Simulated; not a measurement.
The starting structures come from a database of crystals and need not be the phases stable at ambient conditions.

 Where the default PAW files enter, the runs use the earlier of the program's two default sets.

Input:

```yaml
crystal:
  lattice:
    - [4.95458, 0.00000, 0.00000]
    - [0.00000, 4.95458, 0.00000]
    - [2.47729, -2.47729, 3.65567]
  atoms:
    - { symbol: Si, position: [0.00000, 0.00000, 0.00000] }
    - { symbol: Si, position: [0.25000, 0.25000, 0.50000] }
    - { symbol: O, position: [0.62500, 0.22179, 0.25000] }
    - { symbol: O, position: [0.22179, 0.12500, 0.75000] }
    - { symbol: O, position: [0.12500, 0.02821, 0.25000] }
    - { symbol: O, position: [0.02821, 0.62500, 0.75000] }
```

Space group of this cell: I-42d. The cell is taken as given.

Method: r2SCAN (plane waves, PAW).

The current runs along the normal of the first two printed vectors; no spin-orbit coupling. Scaled by the factor s: both lengths across the current (ions clamped). Meshes 8×8×8 and 6×6 across the current in all rows.

```
s     mean pressure (GPa)  slowest mid-gap decay constant κ (1/Å)
----  -------------------  --------------------------------------
0.98                  7.5                                   0.562
1.00                  0.1                                   0.552
1.02                 -6.2                                       ?
```

Question: Take the slope of the slowest mid-gap decay constant κ against ln s from the two given rows, extrapolate to s = 1.02, and say what the run there gives.

Answer: Slope = (0.562 − 0.552) / ln 0.98 = -0.495 1/Å. The line gives 0.552 + (-0.495) × ln 1.02 = 0.542 1/Å. The run gives 0.543 1/Å, which agrees with the line within the rounding of the given values.
